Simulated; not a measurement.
Consider the following.

```
CELL_PARAMETERS angstrom
      4.72506    -3.07275     0.00993
      4.72506     3.07275     0.00993
     -2.64561     0.00000     5.03138
ATOMIC_POSITIONS crystal
  Mg 0.91560 0.75460 0.92280
  Mg 0.08440 0.24540 0.07720
  Mg 0.24540 0.08440 0.57720
  Mg 0.75460 0.91560 0.42280
  Nb 0.58880 0.41120 0.25000
  Nb 0.41120 0.58880 0.75000
  N  0.90045 0.09955 0.25000
  N  0.09955 0.90045 0.75000
  N  0.58671 0.72545 0.57351
  N  0.41329 0.27455 0.42649
  N  0.27455 0.41329 0.92649
  N  0.72545 0.58671 0.07351
```

All values below come from PBEsol, rigid bands (plane waves, PAW, scalar-relativistic). Cell: cell and atoms relaxed with PBEsol.

Problem. Predict the hole conductivity mass (n e² τ/σ) at 300 K, by direction if it differs.

Solution. 0.48 (x), 1.38 (y), 0.70 (z) mₑ.

Problem. Predict the electron conductivity mass (n e² τ/σ) at 300 K, by direction if it differs.

Solution. 0.43 (x), 1.18 (y), 0.63 (z) mₑ.

Problem. And the band gap?

Solution. 1.30 eV at this level; semilocal functionals usually fall short of the measured gap.

Rigid bands, one relaxation time for all states, no polarons. Spin-orbit coupling is left out; where it splits the top of the valence band it changes the hole mass and lowers the gap by about a third of the splitting.

Computed structure with no diffraction record at hand here (it may be known, metastable or hypothetical): Mg2NbN3 (C2/c).
